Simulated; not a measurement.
The reference is SrO in the rock salt structure (space group Fm-3m, No. 225; a = 5.1949 Å). Axes: x, y, z lie along the cube axes.

All numbers come from PBE (PAW; 420 eV plane waves; scalar-relativistic without spin-orbit coupling).

For the base:

| Property | Value |
|---|---|
| Valence-band top at Γ | 0.00, 0.00, 0.00 eV |

Now apply this change: the cell is stretched by 2.50 % along z with no lateral relaxation; the atoms relax in the strained cell.

Task: How does this affect the energy relative to the base and valence-band top at Γ?

Result: The energy grows by 4.9 meV/atom; the valence-band top at Γ (three highest levels, from the VBM) becomes 0.00, 0.00, -0.07 eV (base: 0.00, 0.00, 0.00 eV).

The levels and masses belong to the bands next to the band gap. No phonon test of stability was made.
